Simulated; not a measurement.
# Convergence study of zone-centre phonons against the mesh for ScBi (Fm-3m, 2 atoms in the cell)

```
ScBi
1.0
    0.00000     3.00306     3.00306
    3.00306     0.00000     3.00306
    3.00306     3.00306     0.00000
Sc Bi
1 1
Cartesian
  3.00306   3.00306   3.00306
  0.00000   0.00000   0.00000
```

Level of theory: LDA (PW92), default PAW files made with PBE (plane waves).

Base settings: basis.ecutwfc = 30.9 Ry; kpoints.mp_grid.grid = 10 10 10; hamiltonian.xc = lda; hamiltonian.pseudopotentials = {kind: paw} (the program's default PAW files); scf.occupations.method = gaussian; scf.occupations.width = 0.0073 Ry.

In this ladder: phonons.method = dfpt.

Frequencies are those of the unrelaxed cell, without the LO-TO term of polar crystals.

Only quantities that move along the ladder and can be compared are tabulated.

Core times come from one kind of shared machine, to one figure; runs under 30 s give none.

The starting cell comes from a database of computed structures (which also holds hypothetical and non-ambient phases and stackings), without a prior relaxation at this level. Its lattice was rescaled by up to half a per cent. In the base run, with a pressure of about -4 GPa the cell is away from its equilibrium volume at this level.

| kpoints.mp_grid.grid | highest zone-centre frequency (cm⁻¹) | core time / last (rough) |
|---|---|---|
| 3 3 3 | 163.2 | – |
| 4 4 4 | 170.5 | – |
| 5 5 5 | 175.3 | – |
| 6 6 6 | 179.1 | – |
| 7 7 7 | 178.5 | – |
| 9 9 9 | 178.0 | – |
| 11 11 11 | 175.9 | – |
| 14 14 14 | 177.7 | 0.2 |
| 17 17 17 | 178.2 | 0.3 |
| 22 22 22 | 177.3 | 1 |

Coarsest kpoints.mp_grid.grid that holds the highest zone-centre frequency within 10 cm⁻¹ of the last step, with all finer ones: 4 4 4; the step before is off by 14 cm⁻¹.

Keys are those of the program.
